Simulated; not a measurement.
# A computed series for MgSe: response to strain

The parent structure is MgSe in the rock salt structure (space group Fm-3m, No. 225; a = 5.5083 Å). Axes: x, y, z lie along the cube axes.

Strains are applied to the cell and any free atomic positions relax; under biaxial strain the out-of-plane vector relaxes too.

Levels (PAW, earlier PAW set): PBE (420 eV, scalar-relativistic without spin-orbit coupling); r2SCAN (500 eV, without spin-orbit coupling).

The base cell above is that of PBE; each level relaxes its own structures.

```json
[
 {"case": "biaxial strain +0.69 %, plane normal [110], relaxed out of plane", "shift of the gap caused by the change, PBE": "-0.07 eV", "shift of the gap caused by the change, r2SCAN": "-0.07 eV"},
 {"case": "isotropic strain +2.22 %", "shift of the gap caused by the change, PBE": "-0.11 eV", "shift of the gap caused by the change, r2SCAN": "-0.12 eV"},
 {"case": "uniaxial strain ε_yy = +5.98 %", "shift of the gap caused by the change, PBE": "-0.31 eV", "shift of the gap caused by the change, r2SCAN": "-0.32 eV"},
 {"case": "strain tensor (xx, yy, zz, yz, xz, xy) = (+1.26, −0.30, −1.86, +0.92, +0.06, +0.34) %", "shift of the gap caused by the change, PBE": "-0.14 eV", "shift of the gap caused by the change, r2SCAN": "-0.15 eV"}
]
```

The two levels differ by at most about 0.02 eV. They put the cases in the same order.

A biaxial case was relaxed in a doubled cell and then solved in the primitive one. Stability against distortions was not tested.
